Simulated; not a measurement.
Partial pair distribution functions of a relaxed model of amorphous C$_{64}$, broadened by 0.06 Å; density 2.14 g/cm³. These are PBE, scalar-relativistic without spin-orbit coupling (plane waves to 420 eV, PAW) values and carry that method's errors. In the spin-polarised cell the level spacing at the Fermi energy can part levels of unlike spin.

It comes from a melt-quench run on a machine-learned potential (CHGNet), relaxed afterwards by DFT. The hot cell started wider than the set density and was brought back towards it in steps. It is the lowest in DFT energy of 2 quenches. It is a model cell: composition and starting density were chosen by hand, and all elements were melted together. No dispersion term was used. A short ab initio anneal came between quench and relaxation. Its density started from a set value of 2.14 and ended at 2.14 g/cm³. The quench (nominally 410 K/ps over its main leg) was far faster than any real one, so the model tends to hold more defects than a real film. One small periodic cell is one sample of the glass; other quenches scatter about these values. The volume was held where the preparation left it, at a PBE pressure of 8.3 GPa. Stress components on the final sampling reach 10.8 GPa. On a 2×2×2 Γ-centred mesh force components of up to 0.38 eV/Å stay, since the relaxation ran on one k-point at (1/4, 1/4, 1/4).

```json
[
 {"r (Å)": "1.15", "g C-C": "0.01"},
 {"r (Å)": "1.25", "g C-C": "0.43"},
 {"r (Å)": "1.35", "g C-C": "3.83"},
 {"r (Å)": "1.45", "g C-C": "5.04"},
 {"r (Å)": "1.55", "g C-C": "1.52"},
 {"r (Å)": "1.65", "g C-C": "0.20"},
 {"r (Å)": "1.75", "g C-C": "0.01"},
 {"r (Å)": "1.85", "g C-C": "0.00"},
 {"r (Å)": "1.95", "g C-C": "0.00"},
 {"r (Å)": "2.05", "g C-C": "0.02"},
 {"r (Å)": "2.15", "g C-C": "0.21"},
 {"r (Å)": "2.25", "g C-C": "0.96"},
 {"r (Å)": "2.35", "g C-C": "1.76"},
 {"r (Å)": "2.45", "g C-C": "2.10"},
 {"r (Å)": "2.55", "g C-C": "1.70"},
 {"r (Å)": "2.65", "g C-C": "0.84"},
 {"r (Å)": "2.75", "g C-C": "0.62"},
 {"r (Å)": "2.85", "g C-C": "0.54"},
 {"r (Å)": "2.95", "g C-C": "0.56"},
 {"r (Å)": "3.05", "g C-C": "0.73"},
 {"r (Å)": "3.15", "g C-C": "0.64"},
 {"r (Å)": "3.25", "g C-C": "0.66"},
 {"r (Å)": "3.35", "g C-C": "0.76"},
 {"r (Å)": "3.45", "g C-C": "0.86"},
 {"r (Å)": "3.55", "g C-C": "1.17"},
 {"r (Å)": "3.65", "g C-C": "1.52"},
 {"r (Å)": "3.75", "g C-C": "1.41"},
 {"r (Å)": "3.85", "g C-C": "1.05"},
 {"r (Å)": "3.95", "g C-C": "0.94"},
 {"r (Å)": "4.05", "g C-C": "0.76"},
 {"r (Å)": "4.15", "g C-C": "0.79"}
]
```

Within 1.74 Å each C has 3.03 C neighbours on average.
